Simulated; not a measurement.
**BeS: response to strain**

The reference is BeS in the zinc blende structure (space group F-43m, No. 216; a = 4.838 Å). Axes: x, y, z lie along the cube axes.

Strains are applied to the cell and any free atomic positions relax; under biaxial strain the out-of-plane vector relaxes too.

Computed with PBEsol, no SOC.

Notes on the quantities. pressure: mean of the normal stresses, compression positive.

```json
[
 {"change": "base", "ratio −ε⊥/ε∥": "–", "smallest direct gap": "5.54 eV", "band gap": "2.91 eV", "shortest interatomic distance": "2.095 Å", "pressure": "-0.01 GPa"},
 {"change": "biaxial strain −2.50 %, plane normal [111], relaxed out of plane", "ratio −ε⊥/ε∥": "0.42", "smallest direct gap": "?", "band gap": "2.68 eV", "shortest interatomic distance": "2.060 Å", "pressure": "4.26 GPa"},
 {"change": "biaxial strain −2.08 %, plane normal [111], relaxed out of plane", "ratio −ε⊥/ε∥": "0.41", "smallest direct gap": "5.09 eV", "band gap": "2.72 eV", "shortest interatomic distance": "2.065 Å", "pressure": "3.49 GPa"},
 {"change": "biaxial strain −1.67 %, plane normal [111], relaxed out of plane", "ratio −ε⊥/ε∥": "0.41", "smallest direct gap": "5.20 eV", "band gap": "2.77 eV", "shortest interatomic distance": "2.071 Å", "pressure": "2.76 GPa"},
 {"change": "biaxial strain −1.25 %, plane normal [111], relaxed out of plane", "ratio −ε⊥/ε∥": "0.41", "smallest direct gap": "5.30 eV", "band gap": "2.81 eV", "shortest interatomic distance": "2.077 Å", "pressure": "2.03 GPa"},
 {"change": "biaxial strain −0.83 %, plane normal [111], relaxed out of plane", "ratio −ε⊥/ε∥": "0.40", "smallest direct gap": "5.40 eV", "band gap": "2.84 eV", "shortest interatomic distance": "2.083 Å", "pressure": "1.33 GPa"},
 {"change": "biaxial strain +0.83 %, plane normal [111], relaxed out of plane", "ratio −ε⊥/ε∥": "0.40", "smallest direct gap": "5.44 eV", "band gap": "2.88 eV", "shortest interatomic distance": "2.095 Å", "pressure": "-1.25 GPa"},
 {"change": "biaxial strain +1.25 %, plane normal [111], relaxed out of plane", "ratio −ε⊥/ε∥": "0.40", "smallest direct gap": "5.37 eV", "band gap": "2.86 eV", "shortest interatomic distance": "2.095 Å", "pressure": "-1.85 GPa"},
 {"change": "biaxial strain +2.08 %, plane normal [111], relaxed out of plane", "ratio −ε⊥/ε∥": "0.40", "smallest direct gap": "5.19 eV", "band gap": "2.84 eV", "shortest interatomic distance": "2.095 Å", "pressure": "-2.98 GPa"},
 {"change": "biaxial strain +2.50 %, plane normal [111], relaxed out of plane", "ratio −ε⊥/ε∥": "0.39", "smallest direct gap": "5.09 eV", "band gap": "2.82 eV", "shortest interatomic distance": "2.095 Å", "pressure": "?"}
]
```

**Question.** Fill in the withheld entries from the trend.

**Answer.** 
- biaxial strain −2.50 %, plane normal [111], relaxed out of plane, smallest direct gap: 4.98 eV
- biaxial strain +2.50 %, plane normal [111], relaxed out of plane, pressure: -3.52 GPa

No phonon test of stability was made.
